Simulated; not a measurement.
System: ZrCl₂ (R3m, No. 160). Method: PBE-D3(BJ) (plane waves, PAW).

Settings: plane-wave cutoff 520 eV, 12×12×12 k mesh, Fermi–Dirac smearing 0.01 eV, scalar-relativistic PAW data made under PBE.

Computed at the level's own relaxed cell.

Task: What does this level give for the equilibrium lattice constant a and c axis length?

Result: 
- equilibrium lattice constant a: 3.375 Å
- c axis length: 19.296 Å
